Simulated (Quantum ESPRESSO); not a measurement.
## Short convergence ladders for SrF₂ (Fm-3m, 3 atoms in the cell)

```
SrF2
1.0
    0.00000     2.88550     2.88550
    2.88550     0.00000     2.88550
    2.88550     2.88550     0.00000
Sr F
1 2
Direct
  0.00000   0.00000   0.00000
  0.25000   0.25000   0.25000
  0.75000   0.75000   0.75000
```

Base method: PBE, PSlibrary PAW (PBE) pseudopotentials (plane waves; Quantum ESPRESSO).

Base settings: ecutwfc = 55 Ry; ecutrho = 385 Ry; occupations = smearing; smearing = fd; degauss = 0.00147 Ry; potentials = {Sr: Sr.pbe-spn-kjpaw_psl.1.0.0.UPF, F: F.pbe-n-kjpaw_psl.1.0.0.UPF}; K_POINTS = automatic 3 3 3 0 0 0; conv_thr = 1e-10 Ry; mixing_beta = 0.4.

**Zone-centre phonons against the cutoff**

In this ladder: occupations = fixed; smearing = default; degauss = default; nbnd = 16; ph.x.tr2_ph = 1e-14; ph.x.fildyn = dyn.G; ph.x.epsil = true; dynmat.x.fildyn = dyn.G; dynmat.x.asr = simple. Moved along: ecutrho.

The mesh stays at the base's, so the ladder's end is converged at best in this setting alone.

Frequencies are those of the unrelaxed cell, without the LO-TO term of polar crystals.

Only quantities that move along the ladder and can be compared are tabulated; the gap is left out on so coarse a mesh.

| ecutwfc | highest zone-centre frequency (cm⁻¹) | lowest optical frequency (cm⁻¹) | largest Born charge (mean of the diagonal) (e) | mean ε∞ |
|---|---|---|---|---|
| 28 Ry | 292.5 | 210.1 | 2.204 | 2.230 |
| 38 Ry | 292.1 | 219.9 | 2.368 | 2.248 |
| 55 Ry | 290.4 | 219.1 | 2.421 | 2.250 |
| 82 Ry | 290.2 | 219.2 | 2.414 | 2.249 |

Coarsest ecutwfc that holds the largest Born charge (mean of the diagonal) within 0.05 e of the last step, with all finer ones: 38 Ry; the step before is off by 0.21 e.

Coarsest ecutwfc that holds the lowest optical frequency within 2 cm⁻¹ of the last step, with all finer ones: 38 Ry; the step before is off by 9.1 cm⁻¹.

Coarsest ecutwfc that holds the mean ε∞ within 0.01 of the last step, with all finer ones: 38 Ry; the step before is off by 0.019.

**Zone-centre phonons against the SCF threshold**

In this ladder: occupations = fixed; smearing = default; degauss = default; nbnd = 16; ph.x.tr2_ph = 1e-14; ph.x.fildyn = dyn.G; ph.x.epsil = true; dynmat.x.fildyn = dyn.G; dynmat.x.asr = simple.

The mesh stays at the base's, so the ladder's end is converged at best in this setting alone.

Only quantities that move along the ladder and can be compared are tabulated; the gap is left out on so coarse a mesh.

```csv
conv_thr,largest Born charge (mean of the diagonal) (e)
7.3e-05 Ry,2.406
7.3e-07 Ry,2.421
7.3e-09 Ry,2.421
7.3e-13 Ry,2.421
```

Coarsest conv_thr that holds the largest Born charge (mean of the diagonal) within 0.005 e of the last step, with all finer ones: 7.3e-07 Ry; the step before is off by 0.015 e.

On the base run: the starting cell has typed, rounded lattice constants, without a prior relaxation at this level. Its lattice was rescaled by up to half a per cent.
